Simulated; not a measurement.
A 256-atom cell of Be on the Si site in 4H silicon carbide, charge −1, off equilibrium (a step of a relaxation). The numbers are results of PBE, PAW (plane waves to 420 eV), not measurements. Γ-point k-points, spin-polarised from a moment of 1 μB. The relaxation began from the geometry relaxed at the charge before, with small random moves. Other starts of this defect can end lower.

```
256
Lattice="12.376 0.000 0.000 0.000 10.718 0.000 0.000 0.000 20.259" Properties=species:S:1:pos:R:3 pbc="T T T"
Si    -0.005     0.039     5.051
Si     0.000    -0.001    10.125
Be     0.007     1.925     2.591
Si     0.000     3.568     7.588
Si     1.544     0.897     7.591
Si     1.524     2.659     5.044
Si     1.547     2.680    10.124
Si     1.556     4.434     2.521
C     -0.009    -0.074     1.865
C      0.001    -0.003     6.967
C     -0.002     1.782     4.442
C      0.000     3.572     9.499
C      1.548     0.893     9.502
C      1.554     2.669     1.899
C      1.553     2.682     6.963
C      1.549     4.464     4.432
Si     0.000     0.005    15.194
Si    -0.002     0.010    20.261
Si     0.000     1.788    12.660
Si     0.000     3.574    17.737
Si     1.546     0.899    17.732
Si     1.546     2.684    15.195
Si     1.544     2.682    20.308
Si     1.546     4.467    12.660
C      0.000     0.000    12.026
C      0.000     0.005    17.090
C      0.000     1.791    14.564
C      0.001     3.573    19.636
C      1.548     0.897    19.629
C      1.547     2.680    12.026
C      1.546     2.683    17.090
C      1.547     4.470    14.564
Si     0.002     5.353     5.053
Si     0.000     5.357    10.124
Si     0.000     7.144     2.531
Si     0.000     8.936     7.593
Si     1.546     6.253     7.591
Si     1.543     8.046     5.060
Si     1.546     8.038    10.126
Si     1.541     9.856     2.536
C      0.003     5.353     1.901
C      0.002     5.359     6.958
C      0.001     7.148     4.436
C      0.000     8.930     9.502
C      1.547     6.252     9.499
C      1.550     8.038     1.899
C      1.547     8.041     6.961
C      1.546     9.832     4.439
Si     0.000     5.362    15.194
Si     0.000     5.355    20.263
Si     0.000     7.146    12.659
Si     0.000     8.935    17.721
Si     1.546     6.254    17.727
Si     1.547     8.042    15.192
Si     1.546     8.043    20.259
Si     1.547     9.827    12.660
C      0.000     5.360    12.025
C      0.000     5.360    17.091
C      0.000     7.149    14.564
C     -0.001     8.928    19.617
C      1.548     6.253    19.630
C      1.547     8.040    12.026
C      1.548     8.041    17.089
C      1.547     9.829    14.565
Si     3.088     0.009     5.058
Si     3.094     0.001    10.126
Si     3.067     1.815     2.523
Si     3.091     3.572     7.593
Si     4.639     0.895     7.593
Si     4.636     2.679     5.061
Si     4.641     2.680    10.126
Si     4.641     4.467     2.529
C      3.098     0.007     1.898
C      3.095     0.003     6.961
C      3.098     1.791     4.435
C      3.096     3.573     9.502
C      4.641     0.893     9.501
C      4.646     2.681     1.899
C      4.642     2.683     6.963
C      4.642     4.469     4.435
Si     3.093     0.004    15.194
Si     3.090     0.008    20.260
Si     3.094     1.788    12.660
Si     3.092     3.575    17.730
Si     4.640     0.896    17.726
Si     4.640     2.683    15.193
Si     4.636     2.685    20.261
Si     4.641     4.467    12.660
C      3.095     0.001    12.027
C      3.093     0.004    17.092
C      3.093     1.790    14.566
C      3.094     3.574    19.626
C      4.642     0.896    19.630
C      4.641     2.680    12.026
C      4.641     2.682    17.090
C      4.640     4.469    14.565
Si     3.087     5.356     5.058
Si     3.094     5.359    10.126
Si     3.095     7.150     2.533
Si     3.093     8.935     7.593
Si     4.640     6.253     7.593
Si     4.639     8.041     5.061
Si     4.640     8.038    10.126
Si     4.638     9.833     2.531
C      3.099     5.364     1.897
C      3.095     5.361     6.961
C      3.093     7.149     4.437
C      3.094     8.931     9.500
C      4.641     6.252     9.500
C      4.642     8.043     1.898
C      4.641     8.041     6.962
C      4.640     9.829     4.436
Si     3.093     5.362    15.193
Si     3.093     5.357    20.259
Si     3.094     7.147    12.659
Si     3.093     8.936    17.726
Si     4.639     6.254    17.726
Si     4.641     8.042    15.193
Si     4.640     8.042    20.257
Si     4.641     9.826    12.660
C      3.094     5.360    12.026
C      3.094     5.362    17.090
C      3.094     7.149    14.564
C      3.095     8.935    19.630
C      4.642     6.255    19.629
C      4.641     8.039    12.026
C      4.641     8.041    17.090
C      4.641     9.829    14.565
Si     6.187     0.002     5.062
Si     6.188     0.000    10.126
Si     6.187     1.791     2.531
Si     6.189     3.573     7.594
Si     7.736     0.895     7.594
Si     7.738     2.678     5.061
Si     7.736     2.680    10.126
Si     7.737     4.464     2.530
C      6.186     0.001     1.896
C      6.187     0.001     6.963
C      6.187     1.789     4.438
C      6.188     3.572     9.501
C      7.734     0.892     9.502
C      7.726     2.678     1.898
C      7.734     2.681     6.963
C      7.735     4.467     4.436
Si     6.188     0.003    15.192
Si     6.188     0.004    20.257
Si     6.188     1.787    12.660
Si     6.187     3.575    17.726
Si     7.736     0.897    17.726
Si     7.735     2.682    15.193
Si     7.738     2.685    20.260
Si     7.736     4.467    12.659
C      6.188     0.000    12.027
C      6.188     0.003    17.090
C      6.187     1.790    14.564
C      6.187     3.574    19.628
C      7.733     0.896    19.629
C      7.735     2.680    12.027
C      7.734     2.683    17.089
C      7.735     4.469    14.564
Si     6.188     5.359     5.061
Si     6.189     5.359    10.125
Si     6.188     7.149     2.531
Si     6.189     8.933     7.593
Si     7.738     6.252     7.592
Si     7.737     8.039     5.061
Si     7.736     8.038    10.125
Si     7.735     9.830     2.531
C      6.189     5.362     1.897
C      6.189     5.361     6.962
C      6.187     7.148     4.436
C      6.188     8.931     9.500
C      7.736     6.251     9.499
C      7.734     8.039     1.897
C      7.735     8.040     6.962
C      7.733     9.827     4.436
Si     6.188     5.362    15.193
Si     6.189     5.361    20.257
Si     6.188     7.146    12.659
Si     6.187     8.934    17.725
Si     7.736     6.254    17.725
Si     7.735     8.041    15.192
Si     7.736     8.040    20.258
Si     7.735     9.826    12.659
C      6.188     5.360    12.026
C      6.187     5.362    17.090
C      6.188     7.149    14.564
C      6.188     8.934    19.629
C      7.736     6.254    19.630
C      7.735     8.039    12.025
C      7.735     8.041    17.090
C      7.735     9.829    14.565
Si     9.283     0.004     5.060
Si     9.283     0.000    10.125
Si     9.302     1.804     2.529
Si     9.286     3.571     7.592
Si    10.833     0.897     7.591
Si    10.853     2.655     5.041
Si    10.830     2.679    10.124
Si    10.834     4.436     2.525
C      9.273     0.003     1.897
C      9.282     0.002     6.963
C      9.275     1.788     4.438
C      9.281     3.572     9.502
C     10.829     0.892     9.501
C     10.808     2.667     1.895
C     10.825     2.682     6.961
C     10.832     4.462     4.432
Si     9.283     0.004    15.193
Si     9.284     0.004    20.260
Si     9.283     1.787    12.659
Si     9.283     3.574    17.728
Si    10.829     0.899    17.730
Si    10.830     2.683    15.194
Si    10.835     2.681    20.299
Si    10.830     4.467    12.660
C      9.282     0.000    12.025
C      9.282     0.004    17.091
C      9.282     1.790    14.565
C      9.281     3.572    19.623
C     10.827     0.895    19.628
C     10.829     2.680    12.026
C     10.829     2.683    17.090
C     10.829     4.469    14.565
Si     9.289     5.352     5.057
Si     9.283     5.358    10.125
Si     9.283     7.144     2.533
Si     9.284     8.934     7.592
Si    10.831     6.252     7.590
Si    10.831     8.044     5.060
Si    10.830     8.037    10.125
Si    10.826     9.848     2.535
C      9.282     5.356     1.897
C      9.284     5.359     6.960
C      9.283     7.145     4.437
C      9.282     8.931     9.500
C     10.829     6.250     9.498
C     10.824     8.033     1.897
C     10.830     8.039     6.962
C     10.826     9.827     4.438
Si     9.282     5.362    15.192
Si     9.285     5.356    20.258
Si     9.283     7.146    12.659
Si     9.282     8.935    17.725
Si    10.829     6.254    17.726
Si    10.829     8.042    15.191
Si    10.831     8.041    20.258
Si    10.829     9.826    12.659
C      9.282     5.359    12.025
C      9.282     5.362    17.088
C      9.282     7.149    14.563
C      9.280     8.933    19.628
C     10.830     6.253    19.629
C     10.829     8.039    12.025
C     10.828     8.041    17.088
C     10.829     9.829    14.564
```

Task: Which atoms (counted from 1) feel the largest forces, and how much energy is released by the end of this relaxation?

Result: 
```
atom     Fx     Fy     Fz  size (eV/Å)
----  -----  -----  -----  -----------
C206   0.29   0.11   0.05         0.32
Si67   0.06  -0.23   0.09         0.26
Si8   -0.24  -0.01   0.08         0.25
Si23  -0.09  -0.07  -0.22         0.25
```
Relaxation lowers the energy by 0.017 eV.
